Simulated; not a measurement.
What tensor shear ε_xy = +1.14 % does to Ge

Start from Ge in the diamond structure (space group Fd-3m, No. 227; a = 5.7617 Å). Axes: x, y, z lie along the cube axes.

Modification: tensor shear ε_xy = +1.14 % (engineering shear γ = 0.0228); the atoms relax in the strained cell.

Method: PBE (PAW; 420 eV plane waves; no SOC). k-mesh 14×14×14 (Γ-centred); smearing 0.05 eV (Fermi–Dirac).

Volume per atom: 23.91 Å³ (base 23.91 Å³)
Space group: Imma (No. 74) (base Fd-3m (No. 227))
Shortest interatomic distance: 2.486 Å (base 2.495 Å)
Energy relative to the base (free energy F): +2.0 meV/atom
Pressure (mean of the normal stresses, compression positive): 0.0 GPa (base 0.0 GPa)
Band gap: zero (base zero)
Stress (xx, yy, zz, yz, xz, xy; compression positive): (0.0, 0.0, 0.0, 0.0, 0.0, -1.2) GPa (rough)

Cost of the whole job for the changed cell (relaxation, final SCF and bands): about 70 core-seconds (a rough figure).

Without a gap, meshes like the base's 14×14×14 leave anisotropic stresses uncertain by several tenths of a GPa, and small strain energies with them. No phonon test of stability was made. A zero or small gap of Ge can be the functional's error rather than a property of the material.
